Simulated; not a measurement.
A structure of (Hf,La)(O,F)O alloy cell HfLa7F7O9 (baddeleyite start) off equilibrium:

```
CELL_PARAMETERS angstrom
      4.96274    -0.04777     5.91427
     -5.94278     5.85802    -0.09449
     -5.86920    -5.78460    -0.06047
ATOMIC_POSITIONS crystal
  La 0.70394 0.93505 0.46864
  La 0.72271 0.45714 0.97075
  La 0.28164 0.54995 0.02415
  La 0.27905 0.04957 0.52812
  La 0.79115 0.04677 0.06079
  La 0.79731 0.52777 0.54728
  Hf 0.22601 0.45556 0.45921
  La 0.21980 0.96945 0.94744
  O  0.00964 0.16441 0.39678
  O  0.99335 0.63086 0.88366
  O  0.03006 0.38349 0.14658
  O  0.00568 0.86487 0.60692
  O  0.49707 0.60483 0.37453
  O  0.51503 0.12058 0.86258
  O  0.49181 0.89025 0.13658
  O  0.47211 0.39514 0.62445
  F  0.32328 0.78033 0.46072
  F  0.35270 0.30494 0.99078
  F  0.67107 0.70506 0.05018
  F  0.63752 0.18329 0.51995
  O  0.16292 0.51413 0.65165
  F  0.14141 0.01085 0.19052
  F  0.85834 0.99351 0.81209
  F  0.81640 0.46219 0.28562
```

Method: PBE (plane waves to 420 eV, PAW). No spin–orbit coupling. Its k-point mesh 4×4×4, Fermi–Dirac width 0.01 eV.

**Question.** What forces act on the atoms (eV/Å, in the order given), and what is the pressure?

**Answer.** 
| atom | Fx | Fy | Fz |
|---|---|---|---|
| La1 | -0.064 | 0.030 | 0.097 |
| La2 | -0.083 | 0.075 | -0.205 |
| La3 | -0.045 | 0.068 | 0.050 |
| La4 | -0.085 | 0.105 | 0.044 |
| La5 | 0.016 | -0.065 | 0.068 |
| La6 | -0.030 | 0.036 | -0.003 |
| Hf7 | 0.012 | -0.005 | -0.066 |
| La8 | 0.059 | 0.018 | -0.074 |
| O9 | 0.168 | -0.214 | -0.154 |
| O10 | 0.096 | 0.041 | 0.052 |
| O11 | 0.147 | 0.144 | -0.180 |
| O12 | -0.073 | -0.040 | -0.017 |
| O13 | 0.019 | 0.095 | 0.127 |
| O14 | -0.034 | -0.003 | 0.031 |
| O15 | 0.084 | 0.011 | 0.037 |
| O16 | 0.100 | -0.198 | 0.185 |
| F17 | -0.064 | 0.015 | 0.021 |
| F18 | 0.016 | 0.010 | -0.007 |
| F19 | 0.054 | 0.010 | 0.042 |
| F20 | -0.048 | 0.003 | 0.003 |
| O21 | -0.240 | -0.137 | 0.002 |
| F22 | 0.000 | 0.023 | -0.017 |
| F23 | -0.029 | -0.003 | 0.004 |
| F24 | 0.023 | -0.020 | -0.038 |

Pressure: 0.76 GPa.
